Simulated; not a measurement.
Consider the energy of configuration A over configuration B. The value is E(A) − E(B).

Cell A: a sheet of composition Ta2C built on TaC (rock salt, Fm-3m) (111), with 2 atoms on that crystal's sites, 3 atoms, hexagonal cell of 3.16 Å (8.7 Å²), symmetry P-6m2 within 0.02 Å, 2.7 Å thick under 16 Å of vacuum, in-plane vectors held at the crystal's; planes from bottom to top: Ta | C | Ta; spin state with PBE: run without spin, k-point mesh 11×11×1.
```
CELL_PARAMETERS angstrom
      3.16489     0.00000     0.00000
     -1.58245     2.74088     0.00000
      0.00000     0.00000    18.58412
ATOMIC_POSITIONS crystal
  Ta 0.33333 0.66667 0.57135
  C  0.00000 0.00000 0.50000
  Ta 0.33333 0.66667 0.42865
```

Cell B: a sheet of composition Ta2C laid out as a (111) plane of TaC (rock salt, Fm-3m), 3 atoms, hexagonal cell of 3.16 Å (8.7 Å²), symmetry P-3m1 within 0.02 Å, 2.4 Å thick under 16 Å of vacuum, in-plane vectors held at the crystal's; planes from bottom to top: Ta | C | Ta; all atoms within 0.5 Å of the crystal's sites, in a cell too small to show a reconstruction; a model cell; spin state with PBE: run without spin, k-point mesh 11×11×1.
```xyz
3
Lattice="3.1649 0.0000 0.0000 -1.5824 2.7409 0.0000 0.0000 0.0000 18.5841" Properties=species:S:1:pos:R:3 pbc="T T T"
Ta     0.0000     1.8273    10.4788
C      0.0000     0.0000     9.2921
Ta     1.5824     0.9136     8.1054
```

All numbers come from an electronic-structure code, plane waves with PAW, its PAW set soft_1, cutoff 420 eV. The structures are at rest with PBE, within the held lattices. Neutral cells; Fermi-Dirac smearing of at most 0.05 eV in the solids, energies taken to zero width. A dispersion term (D3(BJ), or D4 for r2SCAN) was computed beside these levels and is taken off wherever the name lacks it. Space groups of crystals are read within 0.01 Å. Nuclei at rest; no vibrational terms. Spin-orbit coupling is left out. Cell A has symmetry P-6m2 within 0.02 Å and got no random move, so less symmetric positions, which may lie lower, weren't tried. Cell B has symmetry P-3m1 within 0.02 Å and got no random move, so less symmetric positions, which may lie lower, weren't tried.

Task: Give the value at the level PBE.

Result: 1.22 eV for A less B, so B lies lower.
